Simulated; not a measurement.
Ru on the (000-1) surface of 4H silicon carbide (H on every top atom; a constructed slab, bottom: 1 H on 1 bottom sites), one in a cell of 33 Å², energies for each. Energies are against an atom of hcp Ru, without zero-point or thermal terms; each row is named by its start.

Host crystal: 4H silicon carbide, with a band gap (PBE, scalar-relativistic without spin-orbit coupling).

The numbers are results of PBE (plane waves to 420 eV, PAW), not measurements.

Question: Which site binds most strongly?
A. hollow H-H-H over Si at depth 1.7 Å
B. hollow H-H-H over Si at depth 4.2 Å
C. top H

Answer: A, hollow H-H-H over Si at depth 1.7 Å. Adsorption energies: hollow H-H-H over Si at depth 1.7 Å 5.87 eV; hollow H-H-H over Si at depth 4.2 Å 6.10 eV; top H 6.67 eV.
